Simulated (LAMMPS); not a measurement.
Symmetric tilt boundaries about [111] in Al (fcc) at 0 K, each the lowest of many starting structures.

Computed with classical force field (static), pair style eam/fs, file AlFe_mm.eam.fs; code LAMMPS.

| rotation (°) | energy | Σ | excess volume | plane |
|---|---|---|---|---|
| 21.8 | 0.455 J/m² | 21 | 0.35 Å | (4-51) |
| 27.8 | 0.527 J/m² | 13 | 0.42 Å | (52-7) |
| 32.2 | 0.517 J/m² | 39 | 0.41 Å | (5-72) |
| 38.2 | 0.527 J/m² | 7 | 0.37 Å | (2-31) |
| 42.1 | 0.543 J/m² | 93 | 0.37 Å | (7 -11 4) |
| 46.8 | 0.520 J/m² | 19 | 0.35 Å | (71-8) |
| 50.6 | 0.525 J/m² | 37 | 0.32 Å | (10 1 -11) |

Caution: the potential EAM-type AlFe_mm.eam.fs is made for dilute Fe in Al.
